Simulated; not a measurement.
Bader charge (e) of the atoms of the slab's upper half, from the top down, for a constructed model of the (111) surface of fcc Au, a layer of Co in place of the third plane (bottom of the slab: a bare face, its two planes held).

Calculation: PBE (plane waves to 420 eV, PAW).

Slab: 6 atoms, 11.9 Å thick at the start; k 15x15x1, smearing 0.1 eV, dipole-corrected; 2 atoms held, the rest relaxed; symmetry of the start imposed; spin-polarised, ending with about 1.9 μB a cell; orders that need a larger cell were not tried, no spin-orbit, no U. In PBE it is, or lies within 0.01 eV a 1x1 cell of, the lowest of the 2 structures of its composition computed so far; larger cells were not tried.

```tsv
atom	depth (Å)	Bader charge (e)
Au6	0.00	-0.05
Au5	2.45	-0.18
Co4	4.51	0.44
```
